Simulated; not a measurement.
Consider this model of molten Si$_{16}$O$_{24}$C$_{12}$H$_{32}$. The frame is taken from the liquid, at a set temperature of 2200 K (mean kinetic temperature of the stretch 2271 K), run with the CHGNet potential and a short-range wall. O atoms were pushed apart under 1.9 Å during the dynamics, to hinder bonds among them. The volume is set by the preparation, not predicted. It is a model cell: composition and starting density were chosen by hand, and all elements were melted together. Levels lie close to the Fermi energy in this frame, and no moments were tried. The stretch lasted under a few ps.

```yaml
crystal:
  lattice:
    - [10.74911, 0.00000, 0.00000]
    - [0.00000, 10.74911, 0.00000]
    - [0.00000, 0.00000, 10.74911]
  atoms:
    - { symbol: Si, position: [0.09988, 0.88591, 0.48405] }
    - { symbol: Si, position: [0.30672, 0.11754, 0.29911] }
    - { symbol: Si, position: [0.39352, 0.78521, 0.80482] }
    - { symbol: Si, position: [0.57707, 0.26726, 0.93435] }
    - { symbol: Si, position: [0.28479, 0.91277, 0.08500] }
    - { symbol: Si, position: [0.65738, 0.84849, 0.76683] }
    - { symbol: Si, position: [0.91015, 0.12153, 0.93302] }
    - { symbol: Si, position: [0.97016, 0.67593, 0.33603] }
    - { symbol: Si, position: [0.40831, 0.17224, 0.67463] }
    - { symbol: Si, position: [0.01692, 0.52605, 0.56547] }
    - { symbol: Si, position: [0.10311, 0.76695, 0.04537] }
    - { symbol: Si, position: [0.98225, 0.27221, 0.22976] }
    - { symbol: Si, position: [0.83927, 0.62253, 0.01909] }
    - { symbol: Si, position: [0.83295, 0.39059, 0.78844] }
    - { symbol: Si, position: [0.51340, 0.22503, 0.45341] }
    - { symbol: Si, position: [0.79689, 0.23264, 0.40932] }
    - { symbol: O, position: [0.79044, 0.78745, 0.73471] }
    - { symbol: O, position: [0.23777, 0.80076, 0.50230] }
    - { symbol: O, position: [0.01354, 0.81781, 0.34357] }
    - { symbol: O, position: [0.47340, 0.47998, 0.53627] }
    - { symbol: O, position: [0.00361, 0.63489, 0.06013] }
    - { symbol: O, position: [0.68775, 0.40853, 0.72359] }
    - { symbol: O, position: [0.45601, 0.17217, 0.32308] }
    - { symbol: O, position: [0.39745, 0.00598, 0.96234] }
    - { symbol: O, position: [0.16964, 0.82538, 0.17098] }
    - { symbol: O, position: [0.21304, 0.41962, 0.97623] }
    - { symbol: O, position: [0.85143, 0.25715, 0.83406] }
    - { symbol: O, position: [0.66451, 0.81992, 0.48932] }
    - { symbol: O, position: [0.49935, 0.76107, 0.92759] }
    - { symbol: O, position: [0.34684, 0.65292, 0.31732] }
    - { symbol: O, position: [0.82117, 0.64398, 0.27448] }
    - { symbol: O, position: [0.86475, 0.47467, 0.89811] }
    - { symbol: O, position: [0.38087, 0.81991, 0.12824] }
    - { symbol: O, position: [0.33828, 0.42051, 0.79571] }
    - { symbol: O, position: [0.27803, 0.06897, 0.16190] }
    - { symbol: O, position: [0.37629, 0.34570, 0.26172] }
    - { symbol: O, position: [0.92516, 0.45052, 0.65866] }
    - { symbol: O, position: [0.01165, 0.05733, 0.83181] }
    - { symbol: O, position: [0.13943, 0.23836, 0.29752] }
    - { symbol: O, position: [0.91478, 0.61461, 0.47251] }
    - { symbol: C, position: [0.33941, 0.55275, 0.31584] }
    - { symbol: C, position: [0.42366, 0.09065, 0.85839] }
    - { symbol: C, position: [0.38977, 0.43785, 0.33324] }
    - { symbol: C, position: [0.53345, 0.12221, 0.81819] }
    - { symbol: C, position: [0.28741, 0.41524, 0.89757] }
    - { symbol: C, position: [0.87426, 0.12209, 0.28143] }
    - { symbol: C, position: [0.68003, 0.33579, 0.39688] }
    - { symbol: C, position: [0.62600, 0.76321, 0.91011] }
    - { symbol: C, position: [0.78210, 0.72944, 0.20871] }
    - { symbol: C, position: [0.57814, 0.44838, 0.68347] }
    - { symbol: C, position: [0.49250, 0.25620, 0.07906] }
    - { symbol: C, position: [0.48568, 0.41204, 0.43631] }
    - { symbol: H, position: [0.59966, 0.51309, 0.61175] }
    - { symbol: H, position: [0.81300, 0.09322, 0.20238] }
    - { symbol: H, position: [0.62787, 0.75085, 0.44140] }
    - { symbol: H, position: [0.66020, 0.75769, 0.00706] }
    - { symbol: H, position: [0.71384, 0.17001, 0.63868] }
    - { symbol: H, position: [0.58568, 0.08500, 0.72984] }
    - { symbol: H, position: [0.37705, 0.04411, 0.65282] }
    - { symbol: H, position: [0.06816, 0.13029, 0.84851] }
    - { symbol: H, position: [0.39217, 0.23173, 0.10492] }
    - { symbol: H, position: [0.78947, 0.10703, 0.48735] }
    - { symbol: H, position: [0.73137, 0.43454, 0.38466] }
    - { symbol: H, position: [0.75872, 0.82083, 0.49138] }
    - { symbol: H, position: [0.47751, 0.88567, 0.58591] }
    - { symbol: H, position: [0.12866, 0.88528, 0.99249] }
    - { symbol: H, position: [0.84513, 0.85400, 0.71903] }
    - { symbol: H, position: [0.84203, 0.82251, 0.20912] }
    - { symbol: H, position: [0.94380, 0.04674, 0.31769] }
    - { symbol: H, position: [0.10102, 0.61393, 0.61741] }
    - { symbol: H, position: [0.44222, 0.81698, 0.62222] }
    - { symbol: H, position: [0.45482, 0.85504, 0.16719] }
    - { symbol: H, position: [0.06485, 0.40812, 0.49709] }
    - { symbol: H, position: [0.55996, 0.20200, 0.15896] }
    - { symbol: H, position: [0.52563, 0.41135, 0.89984] }
    - { symbol: H, position: [0.24121, 0.72318, 0.53843] }
    - { symbol: H, position: [0.73185, 0.16859, 0.70185] }
    - { symbol: H, position: [0.81839, 0.76477, 0.96160] }
    - { symbol: H, position: [0.15914, 0.31481, 0.33946] }
    - { symbol: H, position: [0.68536, 0.72976, 0.16653] }
    - { symbol: H, position: [0.67061, 0.68666, 0.87706] }
    - { symbol: H, position: [0.47279, 0.35384, 0.11557] }
    - { symbol: H, position: [0.23280, 0.73228, 0.91725] }
    - { symbol: H, position: [0.71061, 0.97399, 0.82854] }
```

Method: PBE, scalar-relativistic without spin-orbit coupling (plane waves to 420 eV, PAW). Sampling: the zone centre alone; Fermi-Dirac width 0.1 eV; no spin polarisation. One k-point is coarse where levels lie close to the Fermi energy, as here: forces can move by some tenths of an eV/Å on a denser mesh.

### Question
What static pressure (without the ions' kinetic part) does the frame have on this sampling and cutoff?

### Answer
0.59 GPa

### Question
Give the forces on the atoms.

### Answer

| atom | Fx | Fy | Fz |
|---|---|---|---|
| Si1 | 1.28 | -0.99 | -1.18 |
| Si2 | -0.33 | 0.17 | 2.13 |
| Si3 | 1.52 | -0.05 | 2.15 |
| Si4 | -0.98 | 0.53 | -1.56 |
| Si5 | -3.97 | 6.00 | -0.31 |
| Si6 | -0.62 | 2.78 | 0.90 |
| Si7 | -1.77 | 1.20 | -1.42 |
| Si8 | -0.44 | -3.05 | 1.15 |
| Si9 | -0.53 | 1.33 | 0.38 |
| Si10 | -3.31 | -1.80 | -1.28 |
| Si11 | -0.22 | -4.00 | -0.30 |
| Si12 | -0.05 | -1.43 | 0.72 |
| Si13 | 2.21 | 0.45 | -2.05 |
| Si14 | 0.53 | 3.08 | -4.70 |
| Si15 | 1.50 | 2.36 | 0.50 |
| Si16 | 1.70 | -4.54 | -0.15 |
| O17 | 1.26 | -1.72 | -1.24 |
| O18 | -2.17 | 3.60 | -1.37 |
| O19 | 0.24 | 1.26 | 1.97 |
| O20 | -0.29 | -1.87 | -4.33 |
| O21 | 0.18 | 2.38 | -0.20 |
| O22 | -0.58 | -0.82 | 0.04 |
| O23 | -0.12 | -2.87 | 0.54 |
| O24 | 0.10 | 1.78 | -2.64 |
| O25 | 0.11 | -0.14 | -0.90 |
| O26 | 0.39 | -0.38 | 1.16 |
| O27 | 1.49 | -5.06 | 1.31 |
| O28 | 0.93 | 0.39 | -0.11 |
| O29 | -3.31 | -1.13 | -1.62 |
| O30 | 0.32 | 11.19 | -0.10 |
| O31 | 1.49 | -1.70 | 3.73 |
| O32 | -0.14 | 4.66 | 4.01 |
| O33 | 4.94 | -2.24 | 2.20 |
| O34 | -1.46 | -0.27 | 3.81 |
| O35 | -0.11 | -2.98 | -1.91 |
| O36 | -2.20 | 1.85 | -1.05 |
| O37 | -1.20 | -1.05 | 2.18 |
| O38 | 0.24 | 1.45 | 1.02 |
| O39 | -1.63 | -0.41 | -0.68 |
| O40 | 2.48 | -0.45 | 0.62 |
| C41 | -0.39 | -8.93 | 0.75 |
| C42 | -4.05 | -3.76 | 4.01 |
| C43 | 1.99 | -2.94 | -0.33 |
| C44 | 3.59 | 2.33 | -1.51 |
| C45 | 0.22 | 0.90 | -4.88 |
| C46 | 2.68 | 1.06 | -0.89 |
| C47 | -0.07 | 2.81 | 0.06 |
| C48 | -1.48 | 1.50 | 3.22 |
| C49 | -1.49 | 3.62 | -4.26 |
| C50 | 3.17 | -0.58 | 3.07 |
| C51 | 0.19 | -0.67 | 3.58 |
| C52 | -3.40 | 1.01 | 2.84 |
| H53 | 0.55 | 2.14 | -0.06 |
| H54 | 0.26 | 0.15 | 0.73 |
| H55 | 1.01 | 0.38 | 0.43 |
| H56 | 0.18 | 1.10 | -0.36 |
| H57 | -0.49 | -0.05 | -1.70 |
| H58 | -0.50 | 0.53 | 1.67 |
| H59 | 0.03 | -1.59 | -0.93 |
| H60 | 0.47 | -0.97 | -1.10 |
| H61 | 1.43 | -0.77 | -1.32 |
| H62 | -0.25 | 1.16 | -0.05 |
| H63 | -2.04 | -1.67 | 0.07 |
| H64 | -1.93 | -0.78 | -0.38 |
| H65 | -1.49 | -2.49 | 0.79 |
| H66 | -0.49 | 2.57 | -1.94 |
| H67 | 1.41 | 0.87 | -0.40 |
| H68 | -1.48 | -1.44 | -0.47 |
| H69 | -1.65 | 1.14 | -0.41 |
| H70 | 1.05 | 0.66 | 0.63 |
| H71 | 1.10 | 2.57 | -1.97 |
| H72 | 0.21 | -0.38 | -0.40 |
| H73 | 0.39 | 1.16 | -0.05 |
| H74 | -1.99 | 1.62 | -2.18 |
| H75 | 1.07 | -1.66 | -0.28 |
| H76 | 0.05 | -2.59 | 1.14 |
| H77 | 0.54 | -0.08 | 1.55 |
| H78 | 1.18 | -1.47 | -0.07 |
| H79 | 0.43 | 0.65 | 0.32 |
| H80 | 0.88 | 0.01 | 1.03 |
| H81 | 0.84 | -3.94 | -1.35 |
| H82 | 1.38 | -0.68 | -0.57 |
| H83 | -0.53 | -0.07 | 1.04 |
| H84 | -0.09 | 0.05 | -0.47 |
(forces in eV/Å)
